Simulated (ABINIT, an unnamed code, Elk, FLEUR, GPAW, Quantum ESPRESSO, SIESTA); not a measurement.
**FeCo (Pm-3m, 2 atoms in the cell) computed with different codes at matched settings**

Self-consistent single point.

```xyz
2
Lattice="2.7868 0.0000 0.0000 0.0000 2.7868 0.0000 0.0000 0.0000 2.7868" Properties=species:S:1:pos:R:3 pbc="T T T"
Fe     0.0000     0.0000     0.0000
Co     1.3934     1.3934     1.3934
```
Moments meant for the start (each program seeds them in its own way; μB, in the order of the atoms Fe Co): 4.0 3.0.

All programs got the same cell, k-point mesh and kind of occupations, and the same starting moments (in the unnamed code's words: kpoints.mp_grid.grid = 16 16 16; magnetization.spin_polarized = true; scf.occupations.method = gaussian; scf.occupations.width = 0.0037 Ry); potentials, basis and cutoffs are each program's usual ones.

```tsv
code	model	pressure (GPa)	size of the net moment (μB/atom)	k-points	cutoff
unnamed code	PBE, default PAW files	13.42	2.21	165	default
Quantum ESPRESSO	PBE, PSlibrary PAW (PBE) pseudopotentials	13.55	2.21	165	55 Ry
SIESTA	GGA PBE, numerical atomic orbitals DZP, PseudoDojo PBE standard norm-conserving potentials (rewritten from UPF to PSML)	7.80	2.26	2192	grid 350 Ry
GPAW	PBE, GPAW PAW datasets PBE (gpaw-data 1.0.1)	15.24	2.22	165	800 eV
FLEUR	PBE, all-electron FLAPW (FLEUR), scalar-relativistic valence	–	2.22	165	Kmax 4 1/bohr
Elk	PBE, all-electron FP-LAPW, Elk's shipped species files, APW+lo basis with extra local orbitals	–	2.20	165	rgkmax 7.5
ABINIT	PBE, norm-conserving pseudopotentials (PseudoDojo nc-sr-05 PBE standard)	14.54	2.26	165	1306 eV
```

A dash marks a value that a program does not give, or that is left out as unsure.

The spread over the programs that give each value: pressure within 7.44 GPa; size of the net moment within 0.06 μB/atom.

The starting cell comes from a database of computed structures (which also holds hypothetical and non-ambient phases and stackings), without a prior relaxation at this level. Its lattice was rescaled by a random factor within 2.5 % of one. On the unnamed code's run: The magnetic order is the one reached from the typed start; others were not searched systematically. In the base run, with a pressure of about 14 GPa the cell is away from its equilibrium volume at this level.

Task: Why do the programs differ, and what cannot be compared?

Result: Differences of this kind can come from the potentials, where these differ, and from what each basis and cutoff leave unconverged. The valence holds different numbers of electrons (unnamed code 33, Quantum ESPRESSO 17, SIESTA 33, GPAW 17, FLEUR 33, ABINIT 33). The zero of total energies and Fermi levels follows the potentials and each program's conventions, so they are not compared here. SIESTA uses small atom-centred bases, whose incompleteness enters pressures, forces and empty levels differently from a plane-wave cutoff. FLEUR and Elk treat all electrons, but the usual bases taken here (sphere radii, linearisation, local orbitals, empty states) were not tested for convergence, so the values are no reference for the others. The unnamed code's pressure is given at a fixed set of plane waves, as the other plane-wave codes print theirs; with its correction for the finite basis it is 13.57 GPa. The unnamed code's smearing width was typed in Ry to four decimals, so it matches the others to a few per cent. Site moments depend on each program's spheres or projections; the total moment of the cell does not. The programs reduce the same mesh by symmetry to different extents, which changes the work and not the result. In the pressure, SIESTA (by 6.24) and GPAW (by 1.20) lie more than 1 GPa from the median of the plane-wave programs.

Keys are those of the unnamed code.
